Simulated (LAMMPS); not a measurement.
Consider a periodic row of edge dislocations in Cu (fcc), 140 Å apart on the (111) plane, under a shear stress of 100 MPa at 300 K (19620 atoms) in molecular dynamics.

All values are model results, not measurements: classical MD, pair style adp, file AlCu.adp; code LAMMPS.

Problem. Give the dislocation speed, the drag coefficient τ b / v as this potential yields it.

Solution. dislocation speed: 1352 ± 7 m/s; drag coefficient τ b / v: 1.9e-5 Pa s.

Caution: at such speeds drag grows with speed, so τ b / v is not the low-speed coefficient.
